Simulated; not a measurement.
**Foreign atoms on the Al site of Al (fcc): r2SCAN energies against size misfit**

Each row is the r2SCAN formation energy in eV of one foreign atom X on an Al site (X_Al), against the perfect crystal and the reservoirs in brackets. Δr is the covalent radius of X less that of Al (Cordero and co-workers, 2008; low-spin Mn, Fe and Co, sp3 C), a crude measure of size in ionic or metallic hosts. An elastic picture makes the cost grow as Δr²; charge, bonding and the reservoirs' own cohesion aren't in it, and the scatter shows how much they weigh.

Plane-wave PAW calculations with the program, its default PAW set, cutoff 500 eV. The structures are at rest with PBE, within the held lattices; other levels are single points on them. Neutral cells; Fermi-Dirac smearing of at most 0.10 eV in the solids, energies taken to zero width. The lattices are those relaxed with PBE, so at other levels the solids can be strained. A dispersion term (D3(BJ), or D4 for r2SCAN) was computed beside these levels and is taken off wherever the name lacks it. The PAW files were made for PBE and serve at the other functionals too. Space groups of crystals are read within 0.01 Å. Static lattices, no vibrational contributions. No search over spin orders was made beyond those shown. Values are for these cell sizes. Fe_Al (108 sites; Fe (bcc)); parallel moments: The state moves with the level: A has a net moment of 1.9 μB with r2SCAN and 1.2 μB with PBE; Fe (bcc) has a net moment of 2.6 μB with r2SCAN and 2.2 μB with PBE. Mesh and cell size may move defect energies by 0.1 eV or more.
- A cell is symmetric and got no random move, so less symmetric positions weren't tried (all rows).
- A relaxation starts from a structure prepared with the learned potential CHGNet (all rows).
- A relaxation runs on a coarser mesh than the energies (all rows).

```
system                                            Δr (Å)  Δr² (Å²)      r2SCAN
------------------------------------------------  ------  --------  ----------
1. Sc_Al (108 sites; Sc (hcp))                      0.49     0.240       -1.20
2. Fe_Al (108 sites; Fe (bcc)); parallel moments    0.11     0.012       -0.15
3. Cu_Al (108 sites; Cu (fcc))                      0.11     0.012       -0.01
4. Mg_Al (108 sites; Mg (hcp))                      0.20     0.040        0.06
5. Ti_Al (108 sites; Ti (hcp))                      0.39     0.152       -1.22
6. Si_Al (108 sites; Si (diamond))                 -0.10     0.010        0.60
7. Ni_Al (108 sites; Ni (fcc))                      0.03     0.001  (withheld)
8. Zn_Al (108 sites; Zn (hcp))                      0.01     0.000        0.17
```

Q: What does a linear fit of the r2SCAN energy to Δr² predict for the withheld row, and how well does it hold?

A: With x = Δr² and y = the r2SCAN energy, the seven complete rows give Σx = 0.466, Σy = -1.75, Σx² = 0.082692, Σxy = -0.46696. The slope is b = (nΣxy − ΣxΣy)/(nΣx² − (Σx)²) = -6.783 and the intercept a = (Σy − bΣx)/n = 0.202 eV. The fitted rows themselves scatter about the line by 0.27 eV (root mean square; median size 0.23), most for row 6 (0.47). For row 7, x = 0.001 gives y = 0.202 + (-6.783) × (0.001) = 0.20 eV. The run itself gives -0.64 eV, so the line misses by 0.84 eV. The slope is negative, the reverse of the elastic picture: over the fitted rows the energy tends to fall as the misfit grows, led by Sc and Ti, so elastic strain isn't what sets the trend.
